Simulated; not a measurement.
The starting structures come from a database of crystals and need not be the phases stable at ambient conditions.

Data:

```yaml
crystal:
  lattice:
    - [4.61362, 0.00000, 0.00000]
    - [0.00000, 6.49047, 0.00000]
    - [0.00000, 0.00000, 4.61362]
  atoms:
    - { symbol: Mg, position: [0.50000, 0.50000, 0.50000] }
    - { symbol: Cd, position: [0.00000, 0.00000, 0.00000] }
    - { symbol: Te, position: [0.50000, 0.74455, 0.00000] }
    - { symbol: Te, position: [0.00000, 0.25545, 0.50000] }
```

Space group of this cell: P-4m2. The cell is taken as given; by PBEsol its mean pressure is -0.9 GPa.

Computed with PBEsol (plane waves, PAW).

The current runs along the normal of the first two printed vectors; no spin-orbit coupling. Scaled by the factor s: all lengths (ions clamped). The meshes follow the cell: 8×6×8 and 8×6 across at s = 0.98, 8×6×8 and 8×6 across at s = 1.00, 6×6×6 and 6×6 across at s = 1.02.

| s | mean pressure (GPa) | band gap (eV) |
|---|---|---|
| 0.98 | 1.6 | ? |
| 1.00 | -0.9 | 1.35 |
| 1.02 | -2.7 | 1.15 |

Task: Take the slope of the band gap against ln s from the two given rows, extrapolate to s = 0.98, and say what the run there gives.

Result: Slope = (1.15 − 1.35) / ln 1.02 = -10.1 eV. The line gives 1.35 + (-10.1) × ln 0.98 = 1.55 eV. The run gives 1.55 eV, as the line does.
